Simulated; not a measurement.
**Pulling apart fcc Al on a (211) plane**

A periodic column of 15 atoms of fcc Al on a (211) plane, 12.4 Å high with a cross-section of 20.01 Å², is opened rigidly by δ between two planes (Al and Al) that lie 0.83 Å apart in the crystal; no atom relaxes. E is the energy per area over the closed crystal. It reaches 1.85 J/m² at δ = 3.5 Å and 1.882 J/m² at 7 Å, which is taken as W, the work of separation into unrelaxed faces. Rose's binding relation, made for metals, has E = W·[1 - (1 + t)·exp(-t)] with t = δ/λ, so each row gives a t, and t should be a line through zero in δ. At large t a small error in W moves t much: 1 % in W is about 0.05 at t = 3. Level of theory: PBE (plane waves to 420 eV, PAW). All rows share a 14×6×4 k mesh and Fermi-Dirac smearing of 0.1 eV (energies taken to zero smearing), without spin polarisation or spin-orbit coupling.

| δ (Å) | t | E (J/m²) |
|---|---|---|
| 0.30 | 0.51 | 0.174 |
| 0.45 | 0.75 | 0.326 |
| 0.60 | 0.99 | 0.490 |
| 0.80 | 1.31 | 0.708 |
| 1.00 | 1.63 | 0.910 |
| 1.70 | ? | ? |

Fit t of the 5 rows that show it with a straight line. With u = δ - 0.63, the rows have u = -0.33000, -0.18000, -0.03000, 0.17000, 0.37000. Means: u 0, t 1.038. About the means, the sum of products is 0.49280 and the sum of squares of u is 0.30800; the slope is their ratio. Least squares gives t = 1.038 + 1.600·u. Residuals (row less fit): 0.000, 0.000, 0.000, 0.000, 0.000; standard error 0.000 (degrees of freedom: 3). The slope gives λ = 0.62 Å, and the line's value at δ = 0 is 0.03, where the relation has zero. The relation's largest opening stress is W/(e·λ) = 1.882/(2.718 × 0.62) × 10 = 11 GPa; the steepest step between computed openings has 11 GPa.

Problem. What does the fit predict for t at δ = 1.70, and how far is the calculated value from it?

Solution. u = 1.07000, so t = 1.038 + 1.600 × 1.07000 = 2.750. The calculation gives 2.77, 0.020 above the prediction (0.9 % of the range of t in the table). The row lies outside the fitted rows, so this is an extrapolation.

 Openings of 0.15, 1.3, 2.2 and 2.8 Å were run too and aren't shown. Only series are tabulated where E rises all the way to W of 0.6 J/m² or more and the shown t lie near a line through zero, so the table doesn't show how often the relation holds.

In energy, the predicted t means E = 1.882 × [1 - (1 + 2.75)·exp(-2.75)] = 1.43 J/m², against 1.44 J/m² from the run.

Each row is one calculation, so residuals can be the form's limits or numerical noise.
